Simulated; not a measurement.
A working input for a (101) slab of Pd (cut from a parent of space group no. 225; 12 atoms in the cell) (DFT, PBE, plane waves, PAW files):

Input:
```yaml
# Pd
crystal:
  lattice:
    - [3.86676700, 0.00000000, 0.00000000]
    - [0.00000000, 5.46843400, 0.00000000]
    - [0.00000000, 0.00000000, 16.92490000]
  atoms:
    - { symbol: Pd, position: [0.00000000, 0.45833300, 0.37725500] }
    - { symbol: Pd, position: [0.50000000, 0.20833300, 0.29542300] }
    - { symbol: Pd, position: [0.00000000, 0.95833300, 0.37725500] }
    - { symbol: Pd, position: [0.50000000, 0.70833300, 0.29542300] }
    - { symbol: Pd, position: [0.00000000, 0.95833300, 0.54091900] }
    - { symbol: Pd, position: [0.50000000, 0.70833300, 0.45908700] }
    - { symbol: Pd, position: [0.00000000, 0.45833300, 0.54091900] }
    - { symbol: Pd, position: [0.50000000, 0.20833300, 0.45908700] }
    - { symbol: Pd, position: [0.00000000, 0.45833300, 0.70457700] }
    - { symbol: Pd, position: [0.50000000, 0.20833300, 0.62274500] }
    - { symbol: Pd, position: [0.00000000, 0.95833300, 0.70457700] }
    - { symbol: Pd, position: [0.50000000, 0.70833300, 0.62274500] }
kpoints:
  mp_grid: { grid: [5, 3, 1] }
hamiltonian:
  xc: pbe
  pseudopotentials: { paw: { folder: ./paw }, kind: paw }
scf:
  occupations: { method: methfessel_paxton, width: 0.02 Ry }
output:
  forces: true
  eigenvalues: true
  stress: true
```

The run converged in 13 iterations: free energy E − TS (on the zero of these files) -83670.3997 eV; Fermi level (on the code's own zero) 7.28 eV; pressure averaged over the cell with its vacuum 1.11 GPa; largest force (vector length) 0.503 eV/Å. Each of these slips is then made, one at a time:

(1)
too little vacuum: the third lattice vector is cut from 16.92 to 10.42 Å, with the slab itself unchanged

(2)
```diff
+  convergence: { dr2_threshold: 1.0e+00 eV }
```

(3)
```diff
+  max_iter: 40
+  convergence: { dr2_threshold: 1.0e-22 eV }
```

Problem. Predict the outcome of each change.

Solution. 
(1) Too little vacuum between periodic images. The run converged in 13 iterations without an error; against the sound input the free energy falls by 45.4 meV/atom and the largest force goes from 0.503 to 0.568 eV/Å.

(2) A convergence threshold that is too loose. The run converged in 4 iterations without an error; against the sound input the free energy rises by 64.6 meV/atom and the largest force goes from 0.503 to 0.358 eV/Å.

(3) A threshold far tighter than needed, beside a limit on iterations. The run converged in 30 iterations, and against the sound input the free energy hardly moves (within 1 meV/atom) and the largest force stays at 0.503 eV/Å. It cost iterations: the sound input took 13.

The starting cell comes from a database of computed structures (which also holds hypothetical and non-ambient phases and stackings), without a prior relaxation at this level. The slab is cut from that crystal, and its faces are unrelaxed. Its lattice was rescaled in the plane by a random factor within 2.5 % of one. Spin polarisation is off. Without a gap this mesh is coarse (it stands for a supercell whose shortest in-plane vector is 16 Å).

Left out of this page: 3 runs of the series outside the window shown, repeating another row's setting, or not comparable.
